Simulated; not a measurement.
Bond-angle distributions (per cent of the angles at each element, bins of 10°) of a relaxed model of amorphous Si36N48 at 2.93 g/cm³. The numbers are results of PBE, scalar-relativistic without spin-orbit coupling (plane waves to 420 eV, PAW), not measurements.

A CHGNet melt-quench gave the starting glass, which DFT then relaxed. N atoms were pushed apart under 1.9 Å during the dynamics, to hinder bonds among them. It is the lowest in DFT energy of 2 quenches. It is a model cell: composition and starting density were chosen by hand, and all elements were melted together. No dispersion term was used. Its density started from a set value of 2.98 and ended at 2.93 g/cm³. The quench (nominally 300 K/ps over its main leg) was far faster than any real one, so the model tends to hold more defects than a real film. Values belong to this one cell and scatter from quench to quench. The volume was free in the relaxation, at fixed shape. Stress components on the final sampling reach 3.6 GPa.

Cut-offs for bonds: Si-Si 2.60 Å, Si-N 2.24 Å, N-N 1.70 Å. Two cations that share two anions don't count as bonded, nor two that share one unless they lie closer than Si-Si 2.38 Å.

```tsv
angle (°)	at Si	at N
50-60	0	0
60-70	0	0
70-80	1	0
80-90	11	8
90-100	12	10
100-110	32	10
110-120	27	32
120-130	13	22
130-140	3	11
140-150	1	5
150-160	0	2
160-170	0	0
170-180	1	0
```

They go with these counts of neighbours within the cut-offs, cation contacts included: Si mean 4.1, most often 4; N mean 3.1, most often 3.
